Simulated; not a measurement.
Cost and result by functional for the adsorption energy of Cl on the 1x1 (10-10) surface of wurtzite ZnO (cut with top plane O + Zn), one in a 2x1 cell, started at the site 'hollow O-O-Zn-Zn-Zn', in the program (plane waves, PAW). Single points on the PBE structure, on one kind of machine; costs are rough ratios of the slab run's core time (references not counted) to the cheapest single point. r2SCAN's cost holds its higher cutoff (500 against 420 eV). Differences are taken against r2SCAN for comparison alone: no measured value is at hand, so the table doesn't rank accuracy. The points keep PBE's geometry, so the relaxation of a polaron and the settling of charge on one site are left out.

Host crystal: wurtzite ZnO, with a band gap (PBE, scalar-relativistic without spin-orbit coupling).

Set-up: 33 atoms, 9.4 Å thick at the start under the adsorbate (thin: gaps and levels are the slab's own); mesh 3x4x1; 0.01 eV smearing; dipole correction on; 16 atoms held, the rest relaxed; start symmetry kept, larger cells not searched; spin-polarised, ending with about 0.7 μB a cell, a value that depends on the mesh; orders that need a larger cell were not tried, no spin-orbit, no U, no dispersion correction. The slab shows no gap over 0.04 eV on its mesh. At the end it is bonded to 2 Zn. In PBE it is, or lies within 0.03 eV of, the lowest of the starts that converged. These notes are the PBE run's. r2SCAN: The program's check for a lower electronic state was not made. Adsorption energies are against ½ Cl2(g). A negative adsorption energy means that the adsorbate is more stable on the surface than in its reference.

| functional | relative cost | adsorption energy (eV) | less r2SCAN (eV) |
|---|---|---|---|
| RPBE | 1 | -0.27 | 0.21 |
| r2SCAN | 3 | -0.48 | 0.00 |
| PBE (the relaxed run's value) | – | -0.35 | 0.13 |

The values span 0.21 eV, while the single points' costs differ by a factor of roughly 3. Differences are of unrounded values.

The program is an electronic-structure code.
